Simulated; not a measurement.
Consider this model of amorphous In48O70.

```yaml
crystal:
  lattice:
    - [12.27082, 0.17050, -0.00522]
    - [0.17050, 12.06305, 0.05435]
    - [-0.00522, 0.05435, 11.87748]
  atoms:
    - { symbol: In, position: [0.33511, 0.89402, 0.75880] }
    - { symbol: In, position: [0.10280, 0.33380, 0.96970] }
    - { symbol: In, position: [0.81804, 0.73816, 0.92798] }
    - { symbol: In, position: [0.57026, 0.99917, 0.57031] }
    - { symbol: In, position: [0.35654, 0.83218, 0.49190] }
    - { symbol: In, position: [0.53674, 0.45469, 0.92117] }
    - { symbol: In, position: [0.92746, 0.04659, 0.56742] }
    - { symbol: In, position: [0.70311, 0.98900, 0.84506] }
    - { symbol: In, position: [0.31955, 0.69947, 0.04760] }
    - { symbol: In, position: [0.82169, 0.81371, 0.65609] }
    - { symbol: In, position: [0.93290, 0.56617, 0.49335] }
    - { symbol: In, position: [0.83286, 0.42973, 0.94194] }
    - { symbol: In, position: [0.26892, 0.62907, 0.31830] }
    - { symbol: In, position: [0.05622, 0.83981, 0.42795] }
    - { symbol: In, position: [0.28503, 0.32912, 0.40535] }
    - { symbol: In, position: [0.44961, 0.60052, 0.61237] }
    - { symbol: In, position: [0.67068, 0.55676, 0.39521] }
    - { symbol: In, position: [0.57380, 0.66713, 0.16517] }
    - { symbol: In, position: [0.88057, 0.69887, 0.23844] }
    - { symbol: In, position: [0.06592, 0.59458, 0.07466] }
    - { symbol: In, position: [0.10161, 0.78650, 0.85545] }
    - { symbol: In, position: [0.34528, 0.43682, 0.11720] }
    - { symbol: In, position: [0.09469, 0.30134, 0.67893] }
    - { symbol: In, position: [0.68365, 0.92751, 0.11330] }
    - { symbol: In, position: [0.47587, 0.06829, 0.31605] }
    - { symbol: In, position: [0.64896, 0.82558, 0.37849] }
    - { symbol: In, position: [0.02031, 0.13109, 0.31138] }
    - { symbol: In, position: [0.83180, 0.29878, 0.50199] }
    - { symbol: In, position: [0.65055, 0.23757, 0.77432] }
    - { symbol: In, position: [0.65932, 0.37289, 0.19826] }
    - { symbol: In, position: [0.56649, 0.30674, 0.48912] }
    - { symbol: In, position: [0.04025, 0.39833, 0.27428] }
    - { symbol: In, position: [0.42947, 0.94640, 0.02271] }
    - { symbol: In, position: [0.25106, 0.17018, 0.19048] }
    - { symbol: In, position: [0.18332, 0.56977, 0.56468] }
    - { symbol: In, position: [0.86984, 0.19028, 0.06299] }
    - { symbol: In, position: [0.55232, 0.72647, 0.88180] }
    - { symbol: In, position: [0.73104, 0.11075, 0.30868] }
    - { symbol: In, position: [0.15769, 0.04859, 0.92034] }
    - { symbol: In, position: [0.69865, 0.53955, 0.71040] }
    - { symbol: In, position: [0.24453, 0.53287, 0.82654] }
    - { symbol: In, position: [0.97396, 0.58142, 0.76455] }
    - { symbol: In, position: [0.36874, 0.19424, 0.77677] }
    - { symbol: In, position: [0.92615, 0.13637, 0.81200] }
    - { symbol: In, position: [0.22833, 0.09171, 0.51464] }
    - { symbol: In, position: [0.17480, 0.87098, 0.19441] }
    - { symbol: In, position: [0.95029, 0.92454, 0.08196] }
    - { symbol: In, position: [0.53037, 0.19538, 0.05201] }
    - { symbol: O, position: [0.97607, 0.06863, 0.97719] }
    - { symbol: O, position: [0.69452, 0.36815, 0.38520] }
    - { symbol: O, position: [0.97020, 0.54768, 0.21408] }
    - { symbol: O, position: [0.69385, 0.87676, 0.54092] }
    - { symbol: O, position: [0.83922, 0.62402, 0.63791] }
    - { symbol: O, position: [0.80280, 0.58162, 0.85570] }
    - { symbol: O, position: [0.93179, 0.72883, 0.06262] }
    - { symbol: O, position: [0.13183, 0.04146, 0.20871] }
    - { symbol: O, position: [0.58781, 0.03320, 0.99259] }
    - { symbol: O, position: [0.92900, 0.87648, 0.53489] }
    - { symbol: O, position: [0.32931, 0.97828, 0.59621] }
    - { symbol: O, position: [0.18219, 0.65547, 0.95032] }
    - { symbol: O, position: [0.42626, 0.39124, 0.47535] }
    - { symbol: O, position: [0.59925, 0.60088, 0.99918] }
    - { symbol: O, position: [0.94755, 0.25516, 0.20697] }
    - { symbol: O, position: [0.51154, 0.26904, 0.88223] }
    - { symbol: O, position: [0.93378, 0.21780, 0.63234] }
    - { symbol: O, position: [0.36705, 0.51325, 0.95423] }
    - { symbol: O, position: [0.31535, 0.51309, 0.66782] }
    - { symbol: O, position: [0.62741, 0.97728, 0.27520] }
    - { symbol: O, position: [0.17951, 0.37405, 0.81874] }
    - { symbol: O, position: [0.99259, 0.84468, 0.25633] }
    - { symbol: O, position: [0.93239, 0.40904, 0.42186] }
    - { symbol: O, position: [0.72816, 0.78265, 0.21488] }
    - { symbol: O, position: [0.06559, 0.66929, 0.47468] }
    - { symbol: O, position: [0.32482, 0.13081, 0.37224] }
    - { symbol: O, position: [0.53879, 0.58238, 0.77511] }
    - { symbol: O, position: [0.93882, 0.76149, 0.80080] }
    - { symbol: O, position: [0.42721, 0.77935, 0.65270] }
    - { symbol: O, position: [0.99736, 0.50445, 0.93265] }
    - { symbol: O, position: [0.81207, 0.65713, 0.39963] }
    - { symbol: O, position: [0.39254, 0.59714, 0.18335] }
    - { symbol: O, position: [0.17995, 0.68880, 0.17857] }
    - { symbol: O, position: [0.39207, 0.79009, 0.90186] }
    - { symbol: O, position: [0.58798, 0.13340, 0.44595] }
    - { symbol: O, position: [0.15788, 0.43449, 0.10756] }
    - { symbol: O, position: [0.33097, 0.65686, 0.48107] }
    - { symbol: O, position: [0.13420, 0.64898, 0.73185] }
    - { symbol: O, position: [0.07374, 0.03390, 0.46228] }
    - { symbol: O, position: [0.84598, 0.99465, 0.72023] }
    - { symbol: O, position: [0.58880, 0.06939, 0.72651] }
    - { symbol: O, position: [0.11179, 0.88937, 0.01361] }
    - { symbol: O, position: [0.22183, 0.83281, 0.37281] }
    - { symbol: O, position: [0.19979, 0.19244, 0.01845] }
    - { symbol: O, position: [0.61794, 0.20345, 0.21199] }
    - { symbol: O, position: [0.34221, 0.02572, 0.88583] }
    - { symbol: O, position: [0.76420, 0.15161, 0.87898] }
    - { symbol: O, position: [0.55815, 0.81660, 0.05658] }
    - { symbol: O, position: [0.69135, 0.29436, 0.61108] }
    - { symbol: O, position: [0.69030, 0.80897, 0.80463] }
    - { symbol: O, position: [0.34347, 0.31168, 0.23286] }
    - { symbol: O, position: [0.03457, 0.47004, 0.63223] }
    - { symbol: O, position: [0.51616, 0.37374, 0.08508] }
    - { symbol: O, position: [0.55424, 0.68878, 0.34730] }
    - { symbol: O, position: [0.68333, 0.53807, 0.21961] }
    - { symbol: O, position: [0.94200, 0.28840, 0.92153] }
    - { symbol: O, position: [0.09421, 0.14981, 0.77911] }
    - { symbol: O, position: [0.33449, 0.85289, 0.13221] }
    - { symbol: O, position: [0.13942, 0.25824, 0.32009] }
    - { symbol: O, position: [0.76209, 0.33281, 0.06412] }
    - { symbol: O, position: [0.60700, 0.54053, 0.55847] }
    - { symbol: O, position: [0.69105, 0.40178, 0.82713] }
    - { symbol: O, position: [0.41438, 0.09057, 0.14264] }
    - { symbol: O, position: [0.82597, 0.04563, 0.16614] }
    - { symbol: O, position: [0.16740, 0.92073, 0.78119] }
    - { symbol: O, position: [0.20857, 0.25671, 0.55636] }
    - { symbol: O, position: [0.86060, 0.13743, 0.41877] }
    - { symbol: O, position: [0.48871, 0.92117, 0.43141] }
    - { symbol: O, position: [0.19298, 0.48610, 0.39011] }
    - { symbol: O, position: [0.79933, 0.90447, 0.98180] }
```

All values below come from PBE, scalar-relativistic without spin-orbit coupling (plane waves to 420 eV, PAW). Neutral PBE cell, which sets geometry, pressure and energy: sampling: a 2×2×2 Γ-centred mesh; Fermi-Dirac width 0.02 eV; no spin polarisation. The usual formal charges leave 4 electrons over, so the level spacing at the Fermi energy parts defect or band states and needn't be the band gap.

Preparation: random packing, a CHGNet melt and quench, and a DFT relaxation. O atoms were pushed apart under 1.9 Å during the dynamics, to hinder bonds among them. The hot cell started wider than the set density and was brought back towards it in steps. It is the lowest in DFT energy of 4 quenches. It is a model cell: composition and starting density were chosen by hand, and all elements were melted together. No dispersion term was used. Its density started from a set value of 6.16 and ended at 6.26 g/cm³. The quench (nominally 88 K/ps over its main leg) was far faster than any real one, so the model tends to hold more defects than a real film. A cell of this size samples the disorder only roughly. Volume and shape were free in the relaxation.

Give the pressure, the energy against reference phases and the spacing of the highest filled and lowest empty levels.


| Item | Result |
|---|---|
| Pressure on a 2×2×2 Γ-centred mesh | 0.07 GPa |
| Largest force and stress component on that mesh (the relaxation ran on the zone centre alone) | 0.13 eV/Å and 0.1 GPa |
| Energy relative to bixbyite In2O3 + tetragonal indium (lowest mix at this level among the phases computed, not always the ambient ones) | 166 meV/atom |
| Level spacing at the Fermi energy on a 2×2×2 Γ-centred mesh (PBE) | none: the bands overlap by 0.43 eV |

At PBE and the zone centre, how localised are the states just below and above the Fermi level (participation number: the atoms over which a state spreads)?

The highest filled state is spread over 8.2 atoms' worth, largest on In43, with weights by element (charge in smoothed Voronoi cells) O 0.53, In 0.47. The lowest empty state is spread over 67.4 atoms' worth, largest on In4, with weights by element (charge in smoothed Voronoi cells) O 0.62, In 0.38.

At the zone centre alone these two levels lie 1.3 eV apart, but on the 2×2×2 mesh the bands overlap, so that spacing reflects the small cell and is no band gap. The spare electrons fill defect levels or the bottom of the conduction band, and the levels at the Fermi energy are partly filled.

Neighbours within In-In 3.12 Å, In-O 2.72 Å, O-O 1.58 Å count as bonded. Two cations that share two anions don't count as bonded, nor two that share one unless they lie closer than In-In 3.04 Å.
